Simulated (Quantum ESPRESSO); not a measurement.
**σxx against uniaxial strain in bcc Ta (space group 229): C11 (Quantum ESPRESSO, PBE)**

```
CELL_PARAMETERS angstrom
     -1.63459     1.65948     1.65948
      1.63459    -1.65948     1.65948
      1.63459     1.65948    -1.65948
ATOMIC_POSITIONS crystal
  Ta 0.00000 0.00000 0.00000
```

Computed with PBE, GBRV 1.5 ultrasoft (PBE) pseudopotentials (plane waves; Quantum ESPRESSO). Settings: ecutwfc = 52 Ry; ecutrho = 416 Ry; occupations = smearing; smearing = fermi-dirac; degauss = 0.0036749 Ry; potentials = {Ta: ta_pbe_v1.uspp.F.UPF}; K_POINTS = automatic 36 36 36 0 0 0; conv_thr = 1e-10 Ry; mixing_beta = 0.4. The cell above is the first row's. The rows stretch one cube axis (x) by the strain ε and hold the other two. Stress is positive in tension. In all rows the k mesh is held.

| ε (%) | σxx (GPa) |
|---|---|
| -1.5 | -3.95 |
| -1.0 | -2.51 |
| -0.5 | -1.12 |
| 0.0 | 0.23 |
| 0.5 | 1.54 |
| 1.0 | 2.81 |
| 1.5 | 4.03 |
| 2.0 | ? |

Task: Using a parabola, estimate the missing σxx at ε = 2.0 from the other rows, showing the fit.

Result: Least squares gives σxx = 0.232 + 2.6600·ε - 0.0848·ε². Residuals (row less fit): -0.001, 0.003, -0.001, -0.002, -0.001, 0.003, -0.001; standard error 0.002 (degrees of freedom: 4). The slope at ε = 0, 2.6600 GPa per cent, gives C11 ≈ 100 × 2.6600 = 266 GPa, for the static lattice. At the withheld row, σxx = 0.232 + 2.6600 × 2.0 - 0.0848 × 2.0² = 5.213 GPa. The calculation gives 5.21 GPa, which the fit meets to the printed digits. The row lies outside the fitted rows, so this is an extrapolation.

Carrying the step between the two nearest rows on in a straight line would have given 5.25, off by 0.04; series whose last step already gives the withheld value aren't shown. The reference cell has the volume at which an earlier scan in this program and functional put its minimum by a fit. The unstrained cell stands at a pressure of -0.23 GPa, and the constants belong to that pressure. Spin polarisation is off. Spin-orbit coupling is off. Without a gap such slopes are sensitive to mesh and smearing. Cutoffs and mesh are single choices, not tested for convergence of this quantity. Series with a scatter that would blur these digits, or in which a gap closes, are not shown. Strain series were run only where this level's volume lies within 10 % of a first guess from the measured size.
